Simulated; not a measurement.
Consider AlP in the zinc blende structure (space group F-43m, No. 216; a = 5.4786 Å). Axes: x, y, z lie along the cube axes.

The values are results of r2SCAN (plane waves to 500 eV, PAW, spin-orbit coupling left out), not measurements.

Base values:

| Item | Value |
|---|---|
| Shortest interatomic distance | 2.372 Å |
| Band gap | 1.93 eV |

The change: strain tensor (xx, yy, zz, yz, xz, xy) = (+0.51, −1.18, +3.42, +0.27, +0.52, +0.84) %, atoms relaxed at fixed cell.

**Question.** What does the calculation give for the stress after the change?

**Answer.** The stress (xx, yy, zz, yz, xz, xy; compression positive) comes out as (-1.92, -0.89, -4.22, -0.34, -0.65, -1.14) GPa.

**Question.** What happens to the shortest interatomic distance?

**Answer.** The shortest interatomic distance rises by 0.014 Å, from 2.372 Å to 2.386 Å.

**Question.** How does this affect the band gap?

**Answer.** The band gap drops by 0.215 eV to 1.71 eV.

**Question.** What happens to the energy relative to the base?

**Answer.** The energy goes up by 11 meV/atom.

Semilocal Kohn–Sham gaps tend to fall short of experiment. Whether these cells are dynamically stable was not tested.

The program is a first-principles code.
